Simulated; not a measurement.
Functionals compared on the (001) surface of tetragonal SrTiO3 in its 1x1 cell (cut with top plane 2 O + 2 Sr, bottom plane 2 O + 2 Sr), relaxed from an ideal cut (the real face may reconstruct), outermost plane spacing 1.97 Å in the ideal cut (one of several cuts of this face), with 2 Sr, 2 O a cell over the bulk's ratio, in the program (plane waves, PAW). The structure was relaxed with PBE; the other rows are single points on it, each with its references at the same level. Cutoff 420 eV (500 eV for r2SCAN). HSE06 used the coarser mesh 3x3x1.

Model: 34-atom slab, O20Sr8Ti6, 11.8 Å thick at the start, 5x5x1 mesh, Fermi-Dirac 0.025 eV, dipole correction, all atoms relaxed; held to the start's symmetry, so lower structures may exist; no spin, no spin-orbit, no U. These notes are the PBE run's.

| functional | ionisation potential (eV) | rough cost of the single point |
|---|---|---|
| PBE | 3.92 | – |
| LDA | 4.29 | about 2.3 core-minutes (a rough figure) |
| PBEsol | 3.98 | about 2.4 core-minutes (a rough figure) |
| RPBE | 3.76 | around 2.4 core-minutes (rough) |
| r2SCAN | 4.10 | about 4 core-minutes (a rough figure) |
| HSE06 | 4.77 | very roughly 22 core-minutes |

The program is a first-principles code.
